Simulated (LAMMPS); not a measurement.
An MD run on Ge (diamond structure), 4096 atoms, at 100 K and 0 GPa, heated as the crystal.

Method: classical MD, pair style tersoff, file SiCGe.tersoff (SiCGe.tersoff-Si(D)-Ge) (LAMMPS).

```json
{
  "state_found": "crystal; no diffusion seen in 30 ps",
  "density": "5.3169 ± 0.0001 g/cm³",
  "volume_per_atom": "22.6831 ± 0.0001 Å³",
  "enthalpy_per_atom": "-3.8247 ± 0.0001 eV",
  "first peak of g(r)": "2.46 Å, height 14.3",
  "coordination_number": "4.00 (counted to 3.22 Å)",
  "most common Ge-Ge-Ge angle": "in the 3° bin centred on 109.5° (mean of all 109°)",
  "mean_frequency_of_the_velocity_spectrum": "6.6 THz",
  "cost": "roughly 6 core-minutes"
}
```

Potential: file SiCGe.tersoff of the LAMMPS distribution; its header cites Tersoff, Phys Rev B, 39, 5566 (1989).

States go by the mean squared displacement: a species diffuses where it passes 1.5 Å², still rises and gives D over 1e-6 cm²/s; a crystal has left its structure where atoms lie 0.35 Å off their sites on average or a cubic box changes its shape by 3 %.

Errors shown are sampling errors alone.
